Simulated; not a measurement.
```
CELL_PARAMETERS angstrom
     25.50000     0.00000     0.00000
      0.00000    26.00000     0.00000
      0.00000     0.00000     3.01877
ATOMIC_POSITIONS crystal
  Li 0.23174 0.41027 0.29384
  Li 0.23174 0.58973 0.29384
  Li 0.28665 0.31698 0.70629
  Li 0.28298 0.50000 0.72471
  Li 0.28665 0.68302 0.70629
  Li 0.33610 0.40718 0.99998
  Li 0.33610 0.59282 0.99998
  Li 0.39149 0.31566 0.27535
  Li 0.39035 0.50000 0.34178
  Li 0.39149 0.68434 0.27535
  Li 0.44508 0.22728 0.70622
  Li 0.44517 0.40686 0.65824
  Li 0.44517 0.59314 0.65824
  Li 0.44508 0.77272 0.70622
  Li 0.50000 0.31437 0.00000
  Li 0.50000 0.50000 0.00000
  Li 0.50000 0.68563 0.00000
  Li 0.55492 0.22728 0.29378
  Li 0.55483 0.40686 0.34176
  Li 0.55483 0.59314 0.34176
  Li 0.55492 0.77272 0.29378
  Li 0.60851 0.31566 0.72465
  Li 0.60965 0.50000 0.65822
  Li 0.60851 0.68434 0.72465
  Li 0.66390 0.40718 0.00002
  Li 0.66390 0.59282 0.00002
  Li 0.71335 0.31698 0.29371
  Li 0.71702 0.50000 0.27529
  Li 0.71335 0.68302 0.29371
  Li 0.76826 0.41027 0.70616
  Li 0.76826 0.58973 0.70616
```

These are PBE (plane waves to 420 eV, PAW) values and carry that method's errors. Mesh 1×1×22. No spin polarisation. It repeats along c; a and b span vacuum. A model structure. It keeps the symmetry and period of its start, so it need not be a minimum against all distortions. Buckling under compression is shut out by symmetry and the short period.

**Question.** Say what this body is, and give its properties.

**Answer.** Bare Li wire along [111], 31 atoms a period. An idealised model, cut from the bulk lattice.
* **largest distance between nuclei across the axis**: 14.46 Å
* **energy over the bulk Li**: +170 meV/atom
* **PBE gap**: none (under 0.01 eV)
* **crossings of the Fermi level between Γ and the zone edge (49 points)**: 21, each for both spins (ideal conductance 21 × 2e²/h)
* **work function (PBE)**: 3.00 eV
* **axial stiffness dF/dε**: 70 nN
